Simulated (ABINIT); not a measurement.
Input and output of a self-consistent single point for InP (R3m, 2 atoms in the cell) (ABINIT).

Method: LDA (PW92), norm-conserving pseudopotentials (PseudoDojo nc-sr-04 LDA standard) (plane waves; ABINIT 10.0.3).

The change in words: lattice scaled by 0.98; ngkpt: 4 4 4 → 15 15 15. Reference geometry:
```
CELL_PARAMETERS angstrom
      0.00000     2.92619     2.92619
      2.92619     0.00000     2.92619
      2.92619     2.92619     0.00000
ATOMIC_POSITIONS crystal
  In 0.00493 0.00493 0.00493
  P  0.25000 0.25000 0.25000
```

Reference input (self-consistent single point, DFT, LDA (PW92), plane waves, norm-conserving pseudopotentials (PseudoDojo nc-sr-04 LDA standard)): pseudos = [In.upf, P.upf]; ecut = 70 Ry; occopt = 3; tsmear = 0.00073499 Ha; ngkpt = 4 4 4; nshiftk = 1; shiftk = 0 0 0; potentials = PseudoDojo nc-sr-04 LDA standard; nband = 14; kptopt = 1; nstep = 100; toldfe = 1e-09 Ha. This run's input differs from it in these lines:

```diff
@@ -3,6 +3,6 @@
 pseudos "In.upf, P.upf"
-acell 4.1382646551 4.1382646551 4.1382646551 Angstrom
+acell 4.0554992206 4.0554992206 4.0554992206 Angstrom
 rprim
          0.0000000000    0.7071067812    0.7071067812
-         0.7071067812   -0.0000000000    0.7071067812
+         0.7071067812    0.0000000000    0.7071067812
          0.7071067812    0.7071067812   -0.0000000000
@@ -13,4 +13,4 @@
 xcart
-         0.0545560906    0.0545560906    0.0545560906
-         2.7648535686    2.7648535686    2.7648535686
+         0.0534649669    0.0534649669    0.0534649669
+         2.7095564028    2.7095564028    2.7095564028
 ecut 70 Ry
@@ -20,3 +20,3 @@
 kptopt 1
-ngkpt 4 4 4
+ngkpt 15 15 15
 nshiftk 1
```

Output, abridged:

```
--- !BeginCycle
solver: {iscf: 7, nstep: 100, nline: 4, wfoptalg: 0, }
tolerances: {toldfe: 1.00E-09, }
...

     iter   Etot(hartree)      deltaE(h)  residm     vres2
 ETOT  1  -72.864326190811    -7.286E+01 5.905E-01 1.835E+02
 ETOT  2  -73.215931617668    -3.516E-01 4.288E-02 1.903E+01
 ETOT  3  -73.218048779786    -2.117E-03 1.891E-02 7.163E-02
 ETOT  4  -73.218054634321    -5.855E-06 6.095E-03 7.761E-03
 ETOT  5  -73.218055831014    -1.197E-06 5.783E-03 8.311E-04
 ETOT  6  -73.218055910402    -7.939E-08 4.427E-03 6.770E-05
 ETOT  7  -73.218055913171    -2.768E-09 9.496E-03 4.593E-06
 ETOT  8  -73.218055913874    -7.037E-10 2.659E-03 1.114E-07
 ETOT  9  -73.218055913893    -1.893E-11 1.860E-03 6.308E-10
 At SCF step    9, etot is converged :
  for the second time, diff in etot=  1.893E-11 < toldfe=  1.000E-09

 Cartesian components of stress tensor (hartree/bohr^3)
  sigma(1 1)= -1.24835129E-04  sigma(3 2)= -3.61984004E-05
  sigma(2 2)= -1.24835129E-04  sigma(3 1)= -3.61984004E-05
  sigma(3 3)= -1.24835129E-04  sigma(2 1)= -3.61984004E-05

 ----iterations are completed or convergence reached----

 reduced coordinates (array xred) for    2 atoms
       0.004932999975      0.004932999975      0.004932999975
       0.249999998907      0.249999998907      0.249999998907
 cartesian forces (eV/Angstrom) at end:
    1     -0.28890464908291    -0.28890464908291    -0.28890464908291
    2      0.28890464908291     0.28890464908291     0.28890464908291
 frms,max,avg= 2.8890465E-01 2.8890465E-01   7.220E-07  7.220E-07  7.220E-07 e/A
   [... lines left out ...]
 Fermi (or HOMO) energy (hartree) =   0.20007   Average Vxc (hartree)=  -0.36975
   [... lines left out ...]
total_energy        : -7.32180559138932E+01
total_energy_eV     : -1.99236462495589E+03
band_energy         : -3.38679704139832E+00
...

-Cartesian components of stress tensor (GPa)         [Pressure=  3.6728E+00 GPa]
- sigma(1 1)= -3.67277568E+00  sigma(3 2)= -1.06499353E+00
- sigma(2 2)= -3.67277568E+00  sigma(3 1)= -1.06499353E+00
- sigma(3 3)= -3.67277568E+00  sigma(2 1)= -1.06499353E+00

 Calculation completed.
```

The run converged in 9 iterations. Against the reference run the free energy drops by 50.7 meV/atom, the pressure goes from -0.81 to 3.67 GPa, the largest force goes from 0.441 to 0.500 eV/Å and the gap on the mesh goes from 0.435 to 0.789 eV. Lattice and k-mesh change together here: the drop in energy comes from the denser mesh, as 4 4 4 is too coarse for total energies, and not from the compression.

The starting cell has typed, rounded lattice constants, without a prior relaxation at this level. Its lattice was rescaled by up to half a per cent. One atom was moved a little off its site on purpose. For this run, on top of that: lattice scaled by 0.98. With a pressure of about 4 GPa the cell is away from its equilibrium volume at this level.

Cost on one core of a shared machine: roughly 7 min.
